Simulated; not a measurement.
Base system: SnS2 in the CdI2 type structure (space group P-3m1, No. 164; a = 3.669 Å, c = 5.808 Å; layered, stacked along the Cartesian z axis). Axes: x lies along a and z along c of the hexagonal cell.

The change: biaxial strain +1.78 %, plane normal [001], relaxed out of plane (Cartesian); in-plane vectors clamped, the third vector and the atoms free.

Levels (PAW, earlier PAW set): PBE-D3(BJ) (420 eV, no SOC); r2SCAN (500 eV, no SOC); HSE06 (420 eV, scalar-relativistic without spin-orbit coupling); PBE+SOC (420 eV, noncollinear with spin-orbit coupling); HSE06+SOC (420 eV, with spin-orbit coupling).

One geometry, relaxed with PBE-D3(BJ), under each level:

Notes on the quantities. electron mass: principal values.

The valence-band top lists the three highest levels at Γ (Kramers pairs under SOC), from the VBM.

| level | band gap | lowest conduction level above the VBM at special points | valence-band top at Γ | electron mass |
|---|---|---|---|---|
| PBE-D3(BJ) | 1.05 eV | L 1.23 eV; Γ 1.23 eV; M 1.38 eV; K 1.59 eV | 0.00, -0.82, -0.82 eV | 0.25, 0.43, 0.81 mₑ (off the special points) |
| r2SCAN | 1.34 eV | L 1.51 eV; Γ 1.65 eV; M 1.65 eV; K 1.87 eV | – | 0.25, 0.45, 0.78 mₑ (off the special points) |
| HSE06 | (withheld) | (withheld) | – | – |
| PBE+SOC | 1.05 eV | L 1.23 eV; Γ 1.23 eV; M 1.38 eV; K 1.59 eV | 0.00, -0.80, -0.84 eV | 0.25, 0.43, 0.81 mₑ (off the special points) |
| HSE06+SOC | (withheld) | (withheld) | (withheld) | – |

Q: Give the withheld HSE06 and HSE06+SOC results.

A: 
- HSE06, band gap: 1.90 eV
- HSE06, lowest conduction level above the VBM at special points: L 2.06 eV; Γ 2.14 eV; M 2.20 eV
- HSE06+SOC, band gap: 1.90 eV
- HSE06+SOC, lowest conduction level above the VBM at special points: L 2.06 eV; Γ 2.13 eV; M 2.20 eV
- HSE06+SOC, valence-band top at Γ: 0.00, -0.77, -0.83 eV

Single points use the geometry relaxed with PBE-D3(BJ). HSE06 gaps are upper bounds (no full band path). The spin-orbit shifts are approximate. Effective masses come from finite differences of ±0.01 Å⁻¹. No phonon test of stability was made.
